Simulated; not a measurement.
Consider AlN in the wurtzite structure (space group P6_3mc, No. 186).

```yaml
crystal:
  lattice:
    - [3.10670, 0.00000, 0.00000]
    - [-1.55335, 2.69048, 0.00000]
    - [0.00000, 0.00000, 4.97846]
  atoms:
    - { symbol: Al, position: [0.33333, 0.66667, 0.99659] }
    - { symbol: Al, position: [0.66667, 0.33333, 0.49659] }
    - { symbol: N, position: [0.33333, 0.66667, 0.37821] }
    - { symbol: N, position: [0.66667, 0.33333, 0.87821] }
```

All numbers come from r2SCAN, without spin-orbit coupling.

Before the change:

| Quantity | Value |
|---|---|
| Lattice parameter a | 3.107 Å |
| Band gap | 4.88 eV |
| Gap character | direct at Γ |

Perturbation: As takes the place of N on all its sites; the structure is relaxed again.

Tabulated Pauling electronegativity and covalent radius: N 3.04, 0.71 Å; As 2.18, 1.19 Å.

### Question
Predict the new lattice parameter a.

### Answer
The lattice parameter a rises by 0.8987 Å to 4.005 Å.

### Question
What happens to the band gap?

### Answer
The band gap falls by 2.74 eV (4.88 eV → 2.14 eV).

### Question
How does this affect the gap character?

### Answer
The gap character becomes indirect, Γ → M (base: direct at Γ).

No phonon test of stability was made. For AlAs in this form, whether it has been made was not checked. This is not the structure that AlAs has at room temperature and ambient pressure.
